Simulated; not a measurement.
Starting geometry of a relaxation of a model of amorphous Al28O44Ti, as a machine-learned potential (CHGNet) left it. It is a model cell: composition and starting density were chosen by hand, and all elements were melted together.

```yaml
crystal:
  lattice:
    - [9.29475, 0.00000, 0.00000]
    - [0.00000, 9.29475, 0.00000]
    - [0.00000, 0.00000, 9.29475]
  atoms:
    - { symbol: Al, position: [0.92578, 0.12942, 0.98048] }
    - { symbol: Al, position: [0.98043, 0.43078, 0.14696] }
    - { symbol: Al, position: [0.57832, 0.66029, 0.08090] }
    - { symbol: Al, position: [0.93940, 0.19172, 0.68365] }
    - { symbol: Al, position: [0.17895, 0.90974, 0.07959] }
    - { symbol: Al, position: [0.26867, 0.93386, 0.37443] }
    - { symbol: Al, position: [0.39544, 0.97141, 0.79066] }
    - { symbol: Al, position: [0.21957, 0.19338, 0.22340] }
    - { symbol: Al, position: [0.92599, 0.49146, 0.57058] }
    - { symbol: Al, position: [0.75731, 0.46390, 0.90674] }
    - { symbol: Al, position: [0.60901, 0.94451, 0.32310] }
    - { symbol: Al, position: [0.76607, 0.63223, 0.34766] }
    - { symbol: Al, position: [0.05578, 0.45397, 0.87787] }
    - { symbol: Al, position: [0.81585, 0.89211, 0.53966] }
    - { symbol: Al, position: [0.57855, 0.31053, 0.22136] }
    - { symbol: Al, position: [0.51415, 0.78054, 0.56841] }
    - { symbol: Al, position: [0.92090, 0.74859, 0.91917] }
    - { symbol: Al, position: [0.39576, 0.20051, 0.50648] }
    - { symbol: Al, position: [0.07147, 0.69900, 0.37967] }
    - { symbol: Al, position: [0.54555, 0.25069, 0.85652] }
    - { symbol: Al, position: [0.34184, 0.41885, 0.03618] }
    - { symbol: Al, position: [0.72224, 0.96642, 0.83659] }
    - { symbol: Al, position: [0.58827, 0.44565, 0.56381] }
    - { symbol: Al, position: [0.47785, 0.99306, 0.08547] }
    - { symbol: Al, position: [0.26763, 0.52462, 0.60821] }
    - { symbol: Al, position: [0.08738, 0.90038, 0.66012] }
    - { symbol: Al, position: [0.29277, 0.70972, 0.88714] }
    - { symbol: Al, position: [0.25403, 0.21784, 0.75405] }
    - { symbol: O, position: [0.84610, 0.92849, 0.97890] }
    - { symbol: O, position: [0.66728, 0.89066, 0.67126] }
    - { symbol: O, position: [0.17993, 0.82569, 0.51174] }
    - { symbol: O, position: [0.60434, 0.35322, 0.01522] }
    - { symbol: O, position: [0.62463, 0.38518, 0.74376] }
    - { symbol: O, position: [0.20940, 0.02320, 0.74879] }
    - { symbol: O, position: [0.28897, 0.33562, 0.60361] }
    - { symbol: O, position: [0.21031, 0.55747, 0.78964] }
    - { symbol: O, position: [0.65032, 0.77578, 0.42597] }
    - { symbol: O, position: [0.93920, 0.79953, 0.73045] }
    - { symbol: O, position: [0.56970, 0.83963, 0.15661] }
    - { symbol: O, position: [0.94689, 0.56665, 0.27811] }
    - { symbol: O, position: [0.91802, 0.30061, 0.53148] }
    - { symbol: O, position: [0.53708, 0.30834, 0.43712] }
    - { symbol: O, position: [0.57317, 0.10680, 0.20920] }
    - { symbol: O, position: [0.07431, 0.26327, 0.79955] }
    - { symbol: O, position: [0.90247, 0.47317, 0.75625] }
    - { symbol: O, position: [0.10329, 0.55202, 0.51114] }
    - { symbol: O, position: [0.81240, 0.13627, 0.81228] }
    - { symbol: O, position: [0.96322, 0.02944, 0.58501] }
    - { symbol: O, position: [0.63325, 0.55090, 0.22722] }
    - { symbol: O, position: [0.93635, 0.56968, 0.99413] }
    - { symbol: O, position: [0.76999, 0.02594, 0.39665] }
    - { symbol: O, position: [0.90509, 0.76332, 0.43583] }
    - { symbol: O, position: [0.31132, 0.01965, 0.18869] }
    - { symbol: O, position: [0.04771, 0.27455, 0.26384] }
    - { symbol: O, position: [0.15299, 0.42705, 0.04660] }
    - { symbol: O, position: [0.40124, 0.79111, 0.73011] }
    - { symbol: O, position: [0.35873, 0.28374, 0.89893] }
    - { symbol: O, position: [0.44864, 0.58491, 0.55811] }
    - { symbol: O, position: [0.44861, 0.93344, 0.44779] }
    - { symbol: O, position: [0.34984, 0.89386, 0.96812] }
    - { symbol: O, position: [0.11633, 0.78162, 0.94999] }
    - { symbol: O, position: [0.40241, 0.60183, 0.01149] }
    - { symbol: O, position: [0.75001, 0.52741, 0.50906] }
    - { symbol: O, position: [0.08806, 0.08043, 0.06530] }
    - { symbol: O, position: [0.44552, 0.13408, 0.68694] }
    - { symbol: O, position: [0.37105, 0.32116, 0.19863] }
    - { symbol: O, position: [0.55735, 0.04909, 0.90946] }
    - { symbol: O, position: [0.24439, 0.12728, 0.41350] }
    - { symbol: O, position: [0.69633, 0.65294, 0.93004] }
    - { symbol: O, position: [0.16664, 0.80827, 0.24909] }
    - { symbol: O, position: [0.77030, 0.30296, 0.27163] }
    - { symbol: O, position: [0.88902, 0.31698, 0.01044] }
    - { symbol: Ti, position: [0.88603, 0.19447, 0.36336] }
```

Computed with PBE, scalar-relativistic without spin-orbit coupling (plane waves to 420 eV, PAW). Sampling: the zone centre alone; Fermi-Dirac width 0.02 eV; no spin polarisation. The cell may change its volume and shape.

Bonds are counted up to Al-Al 2.66 Å, Al-O 2.32 Å, Al-Ti 2.89 Å, O-O 1.58 Å, O-Ti 2.49 Å, Ti-Ti 3.12 Å. Two cations that share two anions don't count as bonded, nor two that share one unless they lie closer than Al-Al 2.59 Å, Al-Ti 2.81 Å, Ti-Ti 3.04 Å.

Task: What does the relaxation do?

Result: The energy falls by 47 meV/atom in 42 steps, and the largest force component goes from 0.35 to 0.011 eV/Å. The calculation finished and met its thresholds. The volume changes by +0.5 %, to 807.0 Å³ (the energy change holds a step of up to some meV/atom where a fresh plane-wave basis is taken at the new cell). Stress components of up to 0.0 GPa stay. Mean coordination at one set of cut-offs (metal atoms count anions alone where O, N, F or Cl are present): Al 4.75 to 4.79, O 3.11 to 3.14, Ti 4.00 to 4.00.

Task: Which 6 atoms move most, and how (Å, apart from the cell's own change and a common shift)?

Result: 
| atom | dx | dy | dz |
|---|---|---|---|
| O47 | -0.75 | 0.43 | -0.53 |
| Al9 | -0.03 | 0.89 | 0.42 |
| O37 | 0.70 | -0.03 | -0.67 |
| O72 | -0.03 | -0.60 | 0.75 |
| O52 | 0.57 | 0.22 | 0.62 |
| O31 | 0.61 | 0.25 | 0.31 |
